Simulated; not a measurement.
Take NbN in the rock salt structure (space group Fm-3m, No. 225; a = 4.4116 Å) as the base.

Structures relaxed with r2SCAN (PAW, no SOC), earlier PAW set.

Base:

Simulated powder pattern, Cu Kα1, λ = 1.54056 Å (kinematic, ideal powder, no thermal factors, no anomalous dispersion; the 10 strongest lines at most, above 2 %, up to 2θ = 90°):

```json
[
 {"2θ (°)": "35.21", "I/Imax (%)": "100", "hkl": "(111)"},
 {"2θ (°)": "40.88", "I/Imax (%)": "86", "hkl": "(200)"},
 {"2θ (°)": "59.19", "I/Imax (%)": "54", "hkl": "(220)"},
 {"2θ (°)": "70.77", "I/Imax (%)": "41", "hkl": "(311)"},
 {"2θ (°)": "74.44", "I/Imax (%)": "18", "hkl": "(222)"},
 {"2θ (°)": "88.60", "I/Imax (%)": "8.8", "hkl": "(400)"}
]
```

Now apply this change: a hydrostatic pressure of 18 GPa.

Question: Where do the lines fall after the change?

Answer: 
Simulated powder pattern, Cu Kα1, λ = 1.54056 Å (kinematic, ideal powder, no thermal factors, no anomalous dispersion; the 10 strongest lines at most, above 2 %, up to 2θ = 90°):

```csv
2θ (°),I/Imax (%),hkl
35.82,100,(111)
41.60,85,(200)
60.29,53,(220)
72.15,40,(311)
75.91,18,(222)
```

The indices refer to the base's conventional cell; one index is shown for lines that coincide.

Load acts through the strain it causes; cell and atoms are relaxed under it. No phonon test of stability was made. No other phases were tried under pressure. All final runs are without spin polarisation.
